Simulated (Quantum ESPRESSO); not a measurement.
**How a calculation on TiCo₂ (Fd-3m, 6 atoms in the cell) responds to its settings**

```
CELL_PARAMETERS angstrom
      0.00000     3.30828     3.30828
      3.30828     0.00000     3.30828
      3.30828     3.30828     0.00000
ATOMIC_POSITIONS crystal
  Ti 0.50000 0.50000 0.50000
  Ti 0.75000 0.75000 0.75000
  Co 0.62500 0.12500 0.12500
  Co 0.12500 0.12500 0.62500
  Co 0.12500 0.62500 0.12500
  Co 0.12500 0.12500 0.12500
```
Moments meant for the start (each program seeds them in its own way; μB, in the order of the atoms Ti Ti Co Co Co Co): 1.0 1.0 3.0 3.0 3.0 3.0.

Base run A: LDA (PZ), GBRV 1.5 ultrasoft (LDA) pseudopotentials in Quantum ESPRESSO 7.5, self-consistent single point.

Its settings: ecutwfc = 50 Ry; ecutrho = 400 Ry; occupations = smearing; smearing = marzari-vanderbilt; degauss = 0.0073499 Ry; nspin = 2; potentials = {Ti: ti_lda_v1.4.uspp.F.UPF, Co: co_lda_v1.2.uspp.F.UPF}; K_POINTS = automatic 5 5 5 0 0 0; conv_thr = 1e-11 Ry; mixing_beta = 0.3.

The starting cell comes from a database of computed structures (which also holds hypothetical and non-ambient phases and stackings), without a prior relaxation at this level. Its lattice was rescaled by a random factor within 2.5 % of one. The starting moments vanished: the run ended non-magnetic, which need not be the lowest state. In the base run, with a pressure of about -14 GPa the cell is away from its equilibrium volume at this level.

ΔF is the free energy per atom less that of run A. A dash stands where there is no value to compare (another energy zero or no entropy term, no result, an energy not listed, no spin, no clean gap, or a mesh too coarse for one). 

Run A gave: pressure (GPa) -13.72; k-points 10; ending converged.

Runs:
- B: nspin: 2 → default
- C: parallel starting moments (0.05 0.05 0.15 0.15 0.15 0.15 μB)
- D: parallel starting moments (0.25 0.25 0.75 0.75 0.75 0.75 μB)
- E: parallel starting moments (1.5 1.5 4.5 4.5 4.5 4.5 μB)
- F: opposed starting moments (1 1 -3 3 -3 -3 μB); pseudopotentials: {Ti: ti_lda_v1.4.uspp.F.UPF, Co: co_lda_v1.2.uspp.F.UPF} → {Ti: ti_lda_v1.4.uspp.F.UPF, Co1: co_lda_v1.2.uspp.F.UPF, Co2: co_lda_v1.2.uspp.F.UPF}
- G: opposed starting moments (1 -1 -3 -3 -3 3 μB); pseudopotentials: {Ti: ti_lda_v1.4.uspp.F.UPF, Co: co_lda_v1.2.uspp.F.UPF} → {Ti1: ti_lda_v1.4.uspp.F.UPF, Ti2: ti_lda_v1.4.uspp.F.UPF, Co1: co_lda_v1.2.uspp.F.UPF, Co2: co_lda_v1.2.uspp.F.UPF}

Task: Which run ends lowest in free energy?

Result: Lowest: runs A, B, C, D, F: all ended within 1 meV/atom. Run G's energy is not listed, but its equal pressure points to the same state. Site moments there: Ti 0.00, Ti 0.00, Co 0.00, Co 0.00, Co 0.00, Co 0.00 μB. States that were not tried could lie lower.

```csv
run,ΔF (meV/atom),pressure (GPa),k-points,ending
A,0.00,-13.72,10,converged
B,0.00,-13.72,10,converged
C,0.00,-13.72,10,converged
D,0.00,-13.72,10,converged
E,–,–,10,not converged
F,0.0,-13.72,19,converged
G,–,-13.72,19,converged
```
